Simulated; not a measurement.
Several settings converged on a (100) slab of TiO2 (cut from a parent of space group no. 136; 12 atoms in the cell)

```
CELL_PARAMETERS angstrom
      4.57623     0.00000     0.00000
      0.00000     2.95112     0.00000
      0.00000     0.00000    22.64900
ATOMIC_POSITIONS crystal
  Ti 0.00000 0.00000 0.44949
  Ti 0.50000 0.50000 0.34846
  O  0.30500 0.00000 0.30906
  O  0.19500 0.50000 0.41009
  O  0.80500 0.50000 0.48889
  O  0.69500 0.00000 0.38786
  Ti 0.00000 0.00000 0.65154
  Ti 0.50000 0.50000 0.55051
  O  0.30500 0.00000 0.51111
  O  0.19500 0.50000 0.61214
  O  0.80500 0.50000 0.69094
  O  0.69500 0.00000 0.58991
```

Base method: PBE (plane waves, PAW).

Base settings: basis.ecutwfc = 420 eV; kpoints.mp_grid.grid = 4 7 1; hamiltonian.xc = pbe; hamiltonian.pseudopotentials = {kind: paw} (the program's default PAW files); scf.occupations.method = fermi_dirac; scf.occupations.width = 0.05 eV.

The count of work is k-points × plane waves × bands × iterations; it is no time. Core times come from one kind of shared machine, to one figure; runs under 30 s give none.

**The k-point mesh**

Only quantities that move along the ladder and can be compared are tabulated.

| kpoints.mp_grid.grid | free energy less the last step's (meV/atom) | largest difference of a force vector from the last step's (eV/Å) | gap on the mesh (eV) | count of work / last | core time / last (rough) |
|---|---|---|---|---|---|
| 2 2 1 | 66.92 | 0.638 | 2.227 | 0.051 | – |
| 2 3 1 | 6.69 | 0.079 | 2.321 | 0.051 | – |
| 3 4 1 | 2.13 | 0.039 | 2.334 | 0.068 | – |
| 4 5 1 | 0.27 | 0.009 | 2.330 | 0.10 | – |
| 4 6 1 | 0.08 | 0.003 | 2.317 | 0.14 | – |
| 4 7 1 | 0.00 | 0.001 | 2.315 | 0.14 | – |
| 5 7 1 | 0.02 | 0.001 | 2.315 | 0.14 | – |
| 5 8 1 | 0.01 | 0.000 | 2.316 | 0.17 | – |
| 6 10 1 | -0.01 | 0.000 | 2.319 | 0.27 | – |
| 7 11 1 | -0.01 | 0.000 | 2.321 | 0.27 | – |
| 9 13 1 | 0.00 | 0.000 | 2.315 | 0.40 | – |
| 10 15 1 | 0.00 | 0.000 | 2.315 | 0.55 | 0.6 |
| 12 18 1 | 0.00 | 0.000 | 2.317 | 0.80 | 0.9 |
| 14 21 1 | 0.00 | 0.000 | 2.315 | 1.0 | 1 |

Coarsest kpoints.mp_grid.grid that holds the forces within 0.01 eV/Å of the last step, with all finer ones: 4 5 1, at 0.10 of the last step's count of work; the step before is off by 0.039 eV/Å.

Coarsest kpoints.mp_grid.grid that holds the free energy within 5 meV/atom of the last step, with all finer ones: 3 4 1, at 0.068 of the last step's count of work; the step before is off by 6.7 meV/atom.

The gap on the mesh jumps up and down from mesh to mesh; it is no smooth measure of convergence.

**The depth of the slab**

On a (100) slab of TiO2 (cut from a parent of space group no. 136; 6 atoms in the cell), and deeper slabs.

Surface energy = (E_slab − N e_bulk)/2A, with e_bulk from the bulk crystal on its finest mesh (432 k-points); errors per atom of slab and bulk, whose meshes differ, grow with N. The bulk cell stands at 7.7 GPa at this level, so the slab is strained in the plane.

The mesh stays at the base's, so the ladder's end is converged at best in this setting alone.

Only quantities that move along the ladder and can be compared are tabulated.

| atoms | unrelaxed surface energy (J/m²) | gap on the mesh (eV) | count of work / last | core time / last (rough) |
|---|---|---|---|---|
| 6 | 1.332 | 2.527 | 0.059 | – |
| 12 | 1.366 | 2.315 | 0.17 | – |
| 18 | 1.368 | 2.131 | 0.33 | – |
| 24 | 1.367 | 2.046 | 0.52 | 0.5 |
| 30 | 1.368 | 2.003 | 0.74 | 0.8 |
| 36 | 1.368 | 1.979 | 1.0 | 1 |

Smallest size that holds the gap on the mesh within 0.1 eV of the last step, with all finer ones: 24; the step before is off by 0.15 eV.

Smallest size that holds the unrelaxed surface energy within 0.01 J/m² of the last step, with all finer ones: 12, at 0.17 of the last step's count of work; the step before is off by 0.036 J/m².

On the base run: the starting cell has typed, rounded lattice constants, without a prior relaxation at this level. The slab is cut from that crystal, and its faces are unrelaxed. Its lattice was rescaled by up to half a per cent. Spin polarisation is off, though cut faces can carry moments; a gap of a slab can lie between surface states. In the base run, forces exceed 1 eV/Å.

Keys are those of the program.
